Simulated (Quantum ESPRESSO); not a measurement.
A self-consistent single point of Al3Pt5 (Pbam, 16 atoms in the cell) with Quantum ESPRESSO

Method: PBEsol, GBRV 1.5 ultrasoft (PBESOL) pseudopotentials (plane waves; Quantum ESPRESSO 7.5).

The input file:

```fortran
&CONTROL
 calculation = 'scf',
 prefix = 'scf',
 outdir = './tmp/',
 pseudo_dir = './',
 tprnfor = .true.,
 tstress = .true.,
/
&SYSTEM
 ibrav = 0,
 celldm(1) = 10.25841606,
 nat = 16,
 ntyp = 2,
 ecutwfc = 40,
 ecutrho = 320,
 occupations = 'smearing',
 smearing = 'cold',
 degauss = 0.0099958,
/
&ELECTRONS
 conv_thr = 1.0d-10,
 mixing_beta = 0.5,
/
ATOMIC_SPECIES
Al    26.9815  al_pbesol_v1.uspp.F.UPF
Pt   195.0840  pt_pbesol_v1.4.uspp.F.UPF
CELL_PARAMETERS {alat}
   1.00000000     0.00000000     0.00000000
   0.00000000     1.98801331     0.00000000
   0.00000000     0.00000000     0.73158430
ATOMIC_POSITIONS {crystal}
Al    0.18374000    0.63932000    0.50000000
Al    0.81626000    0.36068000    0.50000000
Al    0.68374000    0.86068000    0.50000000
Al    0.31626000    0.13932000    0.50000000
Al    0.50000000    0.50000000    0.00000000
Al    0.00000000    0.00000000    0.00000000
Pt    0.29188000    0.39266000    0.50000000
Pt    0.70812000    0.60734000    0.50000000
Pt    0.79188000    0.10734000    0.50000000
Pt    0.20812000    0.89266000    0.50000000
Pt    0.43102000    0.73138000    0.00000000
Pt    0.56898000    0.26862000    0.00000000
Pt    0.93102000    0.76862000    0.00000000
Pt    0.06898000    0.23138000    0.00000000
Pt    0.50000000    0.00000000    0.00000000
Pt    0.00000000    0.50000000    0.00000000
K_POINTS {automatic}
4 2 5  0 0 0
```

The program printed (abridged):

```
     Message from routine setup:
     using ibrav=0 with symmetry is DISCOURAGED, use correct ibrav instead
     G-vector sticks info
     --------------------
     sticks:   dense  smooth     PW     G-vecs:    dense   smooth      PW
     Sum        5331    2663    771               151797    53597    8343

     bravais-lattice index     =            0
     lattice parameter (alat)  =      10.2584  a.u.
     unit-cell volume          =    1570.0902 (a.u.)^3
     number of atoms/cell      =           16
     number of atomic types    =            2
     number of electrons       =       178.00
     number of Kohn-Sham states=          107
     kinetic-energy cutoff     =      40.0000  Ry
     charge density cutoff     =     320.0000  Ry
     scf convergence threshold =      1.0E-10
     mixing beta               =       0.5000
     number of iterations used =            8  plain     mixing
     Exchange-correlation= SLA  PW   PSX  PSC
                           (   1   4  10   8   0   0   0)

     crystal axes: (cart. coord. in units of alat)
               a(1) = (   1.000000   0.000000   0.000000 )
               a(2) = (   0.000000   1.988013   0.000000 )
               a(3) = (   0.000000   0.000000   0.731584 )

     reciprocal axes: (cart. coord. in units 2 pi/alat)
               b(1) = (  1.000000  0.000000  0.000000 )
               b(2) = (  0.000000  0.503015  0.000000 )
               b(3) = (  0.000000  0.000000  1.366896 )

     ./al_pbesol_v1.uspp.F.UPF
     Pseudo is Ultrasoft + core correction, Zval =  3.0
     Using radial grid of  893 points,  3 beta functions with:
     Q(r) pseudized with  8 coefficients,  rinner =    0.900   0.900   0.900
                                                       0.900   0.900

     ./pt_pbesol_v1.4.uspp.F.UPF
     Pseudo is Ultrasoft + core correction, Zval = 16.0
     Using radial grid of  985 points,  6 beta functions with:
   [... lines left out ...]
        10        Pt     tau(  10) = (   0.2081200   1.7746200   0.3657921  )
        11        Pt     tau(  11) = (   0.4310200   1.4539932   0.0000000  )
        12        Pt     tau(  12) = (   0.5689800   0.5340201   0.0000000  )
        13        Pt     tau(  13) = (   0.9310200   1.5280268   0.0000000  )
        14        Pt     tau(  14) = (   0.0689800   0.4599865   0.0000000  )
        15        Pt     tau(  15) = (   0.5000000   0.0000000   0.0000000  )
        16        Pt     tau(  16) = (   0.0000000   0.9940067   0.0000000  )

     number of k points=    18  Marzari-Vanderbilt smearing, width (Ry)=  0.0100
                       cart. coord. in units 2pi/alat
        k(    1) = (   0.0000000   0.0000000   0.0000000), wk =   0.0500000
        k(    2) = (   0.0000000   0.0000000   0.2733793), wk =   0.1000000
        k(    3) = (   0.0000000   0.0000000   0.5467586), wk =   0.1000000
   [... 15 lines left out ...]

     Dense  grid:   151797 G-vectors     FFT dimensions: (  60, 120,  45)

     Smooth grid:    53597 G-vectors     FFT dimensions: (  48,  90,  32)

     Initial potential from superposition of free atoms

     starting charge     172.9858, renormalised to     178.0000

     negative rho (up, down):  1.863E+00 0.000E+00
     Self-consistent Calculation

     iteration #  1     ecut=    40.00 Ry     beta= 0.50
     Davidson diagonalization with overlap
     ethr =  1.00E-02,  avg # of iterations =  2.8

     negative rho (up, down):  1.711E+00 0.000E+00

     total energy              =   -2140.15952585 Ry
     estimated scf accuracy    <      16.83700583 Ry

     iteration #  2     ecut=    40.00 Ry     beta= 0.50
     Davidson diagonalization with overlap
     ethr =  9.46E-03,  avg # of iterations =  2.0

     negative rho (up, down):  1.740E+00 0.000E+00

     total energy              =   -2145.31187657 Ry
     estimated scf accuracy    <       7.55191040 Ry

     iteration #  3     ecut=    40.00 Ry     beta= 0.50
     Davidson diagonalization with overlap
     ethr =  4.24E-03,  avg # of iterations =  2.0

     negative rho (up, down):  1.734E+00 0.000E+00

     total energy              =   -2146.50186122 Ry
     estimated scf accuracy    <       0.33493079 Ry

   [... 8 blocks of this kind left out ...]

     iteration # 12     ecut=    40.00 Ry     beta= 0.50
     Davidson diagonalization with overlap
     ethr =  1.09E-11,  avg # of iterations =  2.0

     negative rho (up, down):  1.723E+00 0.000E+00

     total energy              =   -2146.58036619 Ry
     estimated scf accuracy    <          1.0E-09 Ry

     iteration # 13     ecut=    40.00 Ry     beta= 0.50
     Davidson diagonalization with overlap
     ethr =  5.87E-13,  avg # of iterations =  1.8

     negative rho (up, down):  1.723E+00 0.000E+00
     End of self-consistent calculation

          k = 0.0000 0.0000 0.0000 (  6699 PWs)   bands (ev):

   -35.0178 -35.0133 -35.0131 -34.9866 -34.9864 -34.9829 -34.9706 -34.9537
   -34.9524 -34.9463 -34.9415 -34.9312 -34.9191 -34.9187 -34.8314 -34.8226
   -34.8194 -34.8162 -34.8059 -34.7966 -34.7882 -34.7832 -34.7806 -34.7706
   -34.7515 -34.7488 -34.6961 -34.6955 -34.6539 -34.6456   6.8777   8.2585
     8.4666  10.5997  10.9325  11.1284  11.3177  11.4961  11.7783  12.0077
    12.1402  12.2062  12.2650  12.2681  12.3264  12.4022  12.4765  12.5554
    12.5947  12.6747  12.8238  13.0466  13.1501  13.1739  13.2723  13.5292
    13.8051  14.0840  14.0953  14.3159  14.3278  14.3413  14.6714  14.7281
    14.7470  15.1957  15.2702  15.4132  15.4215  15.4962  15.5298  15.6578
    15.6770  15.6829  15.6887  15.8896  16.1206  16.1509  16.3989  16.4193
    16.6659  16.7765  16.8078  16.8137  16.9401  17.2330  17.3391  17.4239
    17.8614  18.0698  18.1692  18.7948  19.0608  19.8643  20.7962  21.3531
    21.5495  22.5286  22.5310  22.6070  23.0452  23.7071  23.8038  23.8372
    24.3769  24.5971  25.1599

          k = 0.0000 0.0000 0.2734 (  6701 PWs)   bands (ev):

   -35.0334 -35.0193 -35.0043 -35.0009 -34.9833 -34.9801 -34.9707 -34.9612
   -34.9541 -34.9518 -34.9381 -34.9312 -34.9290 -34.9198 -34.8188 -34.8138
   -34.8135 -34.8102 -34.8084 -34.7982 -34.7927 -34.7900 -34.7773 -34.7635
   -34.7468 -34.7448 -34.6973 -34.6967 -34.6506 -34.6476   7.3381   8.6087
     8.8643  10.6204  10.7848  11.0617  11.4906  11.5263  11.8226  12.0966
    12.1542  12.1831  12.1955  12.3058  12.3100  12.3547  12.6157  12.7665
    12.8462  12.9061  13.0168  13.2117  13.3074  13.4557  13.5192  13.5375
    13.8060  13.9444  14.0004  14.0413  14.1614  14.2959  14.4191  14.7010
    14.7923  15.0400  15.0415  15.0503  15.0848  15.4390  15.4566  15.6577
    15.6743  15.6826  15.8939  15.8994  15.9204  15.9415  16.1943  16.2557
    16.3302  16.4024  16.4754  16.5990  16.7470  17.3483  17.5349  17.5693
    17.7862  18.3907  18.4927  19.2322  19.3012  19.3158  20.0139  20.1605
    22.0208  22.1190  22.4989  22.6462  22.6577  23.0933  23.1187  23.3680
   [... lines left out ...]
     the Fermi energy is    18.2122 ev
!    total energy              =   -2146.58036619 Ry
   [... lines left out ...]
     atom    5 type  1   force =     0.00000000    0.00000000    0.00000000
     atom    6 type  1   force =     0.00000000    0.00000000    0.00000000
     atom    7 type  2   force =    -0.00039662   -0.00524000    0.00000000
     atom    8 type  2   force =     0.00039662    0.00524000    0.00000000
     atom    9 type  2   force =    -0.00039662    0.00524000   -0.00000000
     atom   10 type  2   force =     0.00039662   -0.00524000   -0.00000000
     atom   11 type  2   force =     0.00045034    0.00662020   -0.00000000
     atom   12 type  2   force =    -0.00045034   -0.00662020    0.00000000
     atom   13 type  2   force =     0.00045034   -0.00662020   -0.00000000
     atom   14 type  2   force =    -0.00045034    0.00662020   -0.00000000
     atom   15 type  2   force =     0.00000000    0.00000000    0.00000000
     atom   16 type  2   force =     0.00000000    0.00000000    0.00000000

     Total force =     0.017032     Total SCF correction =     0.000014

     negative rho (up, down):  1.723E+00 0.000E+00
          total   stress  (Ry/bohr**3)                   (kbar)     P=      -32.18
  -0.00023815   0.00000000   0.00000000          -35.03        0.00        0.00
   0.00000000  -0.00017341   0.00000000            0.00      -25.51        0.00
   0.00000000   0.00000000  -0.00024464            0.00        0.00      -35.99

   JOB DONE.
```

The run converged in 13 iterations.

The starting cell comes from a database of computed structures (which also holds hypothetical and non-ambient phases and stackings), without a prior relaxation at this level. Spin polarisation is off. With a pressure of about -3 GPa the cell is away from its equilibrium volume at this level.

Cost on one core of a shared machine: roughly 6 min.
